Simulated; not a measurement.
Starting structure for Al on the 1x1 (111) surface of fcc Pt, one in a 2x2 cell, started at the site 'hollow Pt-Pt-Pt over Pt at depth 4.6 Å'.

```
CELL_PARAMETERS angstrom
      5.61443     0.00000     0.00000
     -2.80721     4.86224     0.00000
      0.00000     0.00000    26.00000
ATOMIC_POSITIONS crystal
  Pt 0.16667 0.33333 0.36788
  Pt 0.16667 0.83333 0.36788
  Pt 0.66667 0.33333 0.36788
  Pt 0.66667 0.83333 0.36788
  Pt 0.33333 0.16667 0.45641
  Pt 0.33333 0.66667 0.45641
  Pt 0.83333 0.16667 0.45641
  Pt 0.83333 0.66667 0.45641
  Pt 0.00000 0.00000 0.54359
  Pt 0.00000 0.50000 0.54359
  Pt 0.50000 0.00000 0.54359
  Pt 0.50000 0.50000 0.54359
  Pt 0.16667 0.33333 0.63212
  Pt 0.16667 0.83333 0.63212
  Pt 0.66667 0.33333 0.63212
  Pt 0.66667 0.83333 0.63212
  Al 0.33333 0.16667 0.71212
```

The numbers are results of PBE (plane waves to 420 eV, PAW), not measurements.

Slab: 17 atoms, 6.9 Å thick at the start under the adsorbate (thin: gaps and levels are the slab's own); k 6x6x1, smearing 0.1 eV, dipole-corrected; 8 atoms held, the rest relaxed; symmetry of the start imposed; no spin, no spin-orbit, no U, no dispersion correction. Held atoms (counted from 1): 1, 2, 3, 4, 5, 6, 7, 8.

### Question
Which atoms move most when this structure relaxes, how far, and what energy is gained?

### Answer
the energy falls by 0.29 eV. At the end it is bonded to 3 Pt. In PBE it is, or lies within 0.03 eV of, the lowest of the starts that converged. Moves over a fifth of the largest (Å, atoms counted from 1):

```json
[
 {"atom": "Al17", "Δx": "0.00", "Δy": "0.00", "Δz": "-0.21"},
 {"atom": "Pt13", "Δx": "-0.03", "Δy": "0.02", "Δz": "0.09"},
 {"atom": "Pt14", "Δx": "0.00", "Δy": "-0.04", "Δz": "0.09"},
 {"atom": "Pt15", "Δx": "0.03", "Δy": "0.02", "Δz": "0.09"}
]
```

Path of the relaxation:

| step | E − E_final (eV) | largest force component (eV/Å) |
|---|---|---|
| 1 | 0.288 | 1.506 |
| 2 | 0.015 | 0.257 |
| 3 | 0.006 | 0.190 |
| 4 | 0.000 | 0.016 |
| 5 | 0.000 | 0.016 |
